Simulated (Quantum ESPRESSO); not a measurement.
## Worked example: self-consistent single point of SrAl₂ (Imma, 6 atoms in the cell) in Quantum ESPRESSO

Level of theory: LDA (PZ), GBRV 1.5 ultrasoft (LDA) pseudopotentials (plane waves; Quantum ESPRESSO).

The input file:

```fortran
&CONTROL
  calculation = 'scf'
  prefix = 'SrAl2'
  outdir = './work'
  pseudo_dir = './'
  verbosity = 'high'
  tprnfor = .true.
  tstress = .true.
/
&SYSTEM
  ibrav = 11
  celldm(1) = 9.0403930884
  celldm(2) = 1.647637840538
  celldm(3) = 1.644195929322
  nat = 6
  ntyp = 2
  ecutwfc = 40
  ecutrho = 200
  occupations = 'smearing'
  smearing = 'gauss'
  degauss = 0.0073499
/
&ELECTRONS
  conv_thr = 1e-8
  mixing_beta = 0.4
/
ATOMIC_SPECIES
Sr    87.6200  sr_lda_v1.uspp.F.UPF
Al    26.9815  al_lda_v1.uspp.F.UPF
ATOMIC_POSITIONS {bohr}
Sr   -4.5201965442   -3.7238234365    0.7481140544
Sr    0.0000000000   -3.7238234365    6.6839747034
Al   -4.5201965442    1.0209234333    5.0444559234
Al    0.0000000000   -8.4685703063    2.3876328343
Al    0.0000000000   -1.0209234333   12.4765446811
Al   -4.5201965442   -6.4267234396   -5.0444559234
K_POINTS {automatic}
4 4 4  0 0 0
```

Log, with long lists cut:

```
     G-vector sticks info
     --------------------
     sticks:   dense  smooth     PW     G-vecs:    dense   smooth      PW
     Sum        1515    1217    355                47837    34131    5461

     bravais-lattice index     =           11
     lattice parameter (alat)  =       9.0404  a.u.
     unit-cell volume          =    1000.7999 (a.u.)^3
     number of atoms/cell      =            6
     number of atomic types    =            2
     number of electrons       =        32.00
     number of Kohn-Sham states=           20
     kinetic-energy cutoff     =      40.0000  Ry
     charge density cutoff     =     200.0000  Ry
     scf convergence threshold =      1.0E-08
     mixing beta               =       0.4000
     number of iterations used =            8  plain     mixing
     Exchange-correlation= SLA  PZ   NOGX NOGC
                           (   1   1   0   0   0   0   0)

     crystal axes: (cart. coord. in units of alat)
               a(1) = (   0.500000   0.823819   0.822098 )
               a(2) = (  -0.500000   0.823819   0.822098 )
               a(3) = (  -0.500000  -0.823819   0.822098 )

     reciprocal axes: (cart. coord. in units 2 pi/alat)
               b(1) = (  1.000000  0.000000  0.608200 )
               b(2) = ( -1.000000  0.606929  0.000000 )
               b(3) = (  0.000000 -0.606929  0.608200 )

     ./sr_lda_v1.uspp.F.UPF
     Pseudo is Ultrasoft + core correction, Zval = 10.0
     Using radial grid of  883 points,  6 beta functions with:
     Q(r) pseudized with  6 coefficients,  rinner =    1.400   1.400   1.400
                                                       1.400   1.400

     ./al_lda_v1.uspp.F.UPF
     Pseudo is Ultrasoft + core correction, Zval =  3.0
     Using radial grid of  893 points,  3 beta functions with:
     Q(r) pseudized with  8 coefficients,  rinner =    0.900   0.900   0.900
                                                       0.900   0.900

   [... lines left out ...]

   Crystallographic axes

     site n.     atom                  positions (cryst. coord.)
         1        Sr     tau(   1) = ( -0.4496700  0.2500000  0.3003300  )
         2        Sr     tau(   2) = (  0.4496700 -0.2500000  0.6996700  )
         3        Al     tau(   3) = ( -0.1606300  0.5685400  0.2708300  )
         4        Al     tau(   4) = (  0.1606300 -0.5685400  0.7291700  )
         5        Al     tau(   5) = (  0.8393700 -0.0685400  0.9079100  )
         6        Al     tau(   6) = ( -0.8393700  0.0685400  0.0920900  )

     number of k points=    18  Gaussian smearing, width (Ry)=  0.0073
                       cart. coord. in units 2pi/alat
        k(    1) = (   0.0000000   0.0000000   0.0000000), wk =   0.0312500
        k(    2) = (   0.0000000  -0.1517324   0.1520500), wk =   0.1250000
        k(    3) = (   0.0000000   0.3034647  -0.3041000), wk =   0.0625000
   [... 15 lines left out ...]

     Dense  grid:    47837 G-vectors     FFT dimensions: (  54,  54,  54)

     Smooth grid:    34131 G-vectors     FFT dimensions: (  48,  48,  48)

     Initial potential from superposition of free atoms

     starting charge      31.9371, renormalised to      32.0000

     negative rho (up, down):  1.273E-01 0.000E+00
     Self-consistent Calculation

     iteration #  1     ecut=    40.00 Ry     beta= 0.40
     Davidson diagonalization with overlap

---- Real-time Memory Report at c_bands before calling an iterative solver
           193 MiB given to the printing process from OS
            67 MiB allocation reported by mallinfo(arena+hblkhd)
------------------
     ethr =  1.00E-02,  avg # of iterations =  2.5

     Threshold (ethr) on eigenvalues was too large:
     Diagonalizing with lowered threshold

     Davidson diagonalization with overlap

---- Real-time Memory Report at c_bands before calling an iterative solver
           227 MiB given to the printing process from OS
            77 MiB allocation reported by mallinfo(arena+hblkhd)
------------------
     ethr =  6.06E-04,  avg # of iterations =  1.9

     negative rho (up, down):  1.281E-01 0.000E+00

     total energy              =    -167.10115110 Ry
     estimated scf accuracy    <       0.20149223 Ry

     iteration #  2     ecut=    40.00 Ry     beta= 0.40
     Davidson diagonalization with overlap

   [... lines left out ...]
     estimated scf accuracy    <       0.00452614 Ry

   [... 4 blocks of this kind left out ...]

     iteration #  8     ecut=    40.00 Ry     beta= 0.40
     Davidson diagonalization with overlap

---- Real-time Memory Report at c_bands before calling an iterative solver
           241 MiB given to the printing process from OS
            89 MiB allocation reported by mallinfo(arena+hblkhd)
------------------
     ethr =  4.94E-10,  avg # of iterations =  3.2

     negative rho (up, down):  1.314E-01 0.000E+00

     total energy              =    -167.13086892 Ry
     estimated scf accuracy    <       0.00000001 Ry

     iteration #  9     ecut=    40.00 Ry     beta= 0.40
     Davidson diagonalization with overlap

---- Real-time Memory Report at c_bands before calling an iterative solver
           242 MiB given to the printing process from OS
            90 MiB allocation reported by mallinfo(arena+hblkhd)
------------------
     ethr =  3.28E-11,  avg # of iterations =  3.4

     negative rho (up, down):  1.314E-01 0.000E+00
     End of self-consistent calculation

          k = 0.0000 0.0000 0.0000 (  4293 PWs)   bands (ev):

   -28.3479 -28.3207 -10.5842 -10.5302 -10.4408 -10.4368 -10.3925 -10.3442
    -1.1268   1.9660   3.3771   4.4622   4.6724   5.4437   5.5612   6.3161
     7.2359   8.1859   8.1907   8.6502

     occupation numbers
     1.0000   1.0000   1.0000   1.0000   1.0000   1.0000   1.0000   1.0000
     1.0000   1.0000   1.0000   1.0000   1.0000   1.0000   1.0000   1.0000
     0.0053   0.0000   0.0000   0.0000

          k = 0.0000-0.1517 0.1521 (  4269 PWs)   bands (ev):

   -28.3451 -28.3234 -10.5834 -10.5129 -10.4475 -10.4401 -10.3868 -10.3712
    -0.8279   1.4052   3.4134   4.2001   5.2858   5.5726   5.9228   6.0234
     7.0955   7.9212   8.2038   8.5433

     occupation numbers
     1.0000   1.0000   1.0000   1.0000   1.0000   1.0000   1.0000   1.0000
     1.0000   1.0000   1.0000   1.0000   1.0000   1.0000   1.0000   1.0000
     0.2841   0.0000   0.0000   0.0000

   [... 16 blocks of this kind left out ...]

     the Fermi energy is     7.0551 ev

!    total energy              =    -167.13086892 Ry
     estimated scf accuracy    <          9.7E-10 Ry
     smearing contrib. (-TS)   =      -0.00056903 Ry
     internal energy E=F+TS    =    -167.13029989 Ry

     The total energy is F=E-TS. E is the sum of the following terms:
     one-electron contribution =     -31.98381140 Ry
     hartree contribution      =      26.02729565 Ry
     xc contribution           =     -53.15182221 Ry
     ewald contribution        =    -108.02196193 Ry

     convergence has been achieved in   9 iterations

     negative rho (up, down):  1.314E-01 0.000E+00

     Forces acting on atoms (cartesian axes, Ry/au):

     atom    1 type  1   force =     0.00000000    0.00000000   -0.00280808
     atom    2 type  1   force =     0.00000000    0.00000000    0.00280808
     atom    3 type  2   force =     0.00000000    0.00069721   -0.00076094
     atom    4 type  2   force =     0.00000000   -0.00069721    0.00076094
     atom    5 type  2   force =     0.00000000   -0.00069721   -0.00076094
     atom    6 type  2   force =     0.00000000    0.00069721    0.00076094

     Total force =     0.004476     Total SCF correction =     0.000085

     negative rho (up, down):  1.314E-01 0.000E+00
          total   stress  (Ry/bohr**3)                   (kbar)     P=      -23.49
  -0.00013922   0.00000000   0.00000000          -20.48        0.00        0.00
  -0.00000000  -0.00018590   0.00000000           -0.00      -27.35        0.00
   0.00000000   0.00000000  -0.00015399            0.00        0.00      -22.65

   JOB DONE.
```

The run converged in 9 iterations.

The starting cell comes from a database of computed structures (which also holds hypothetical and non-ambient phases and stackings), without a prior relaxation at this level. Its lattice was rescaled by up to half a per cent.

Cost on one core of a shared machine: roughly 50 s.
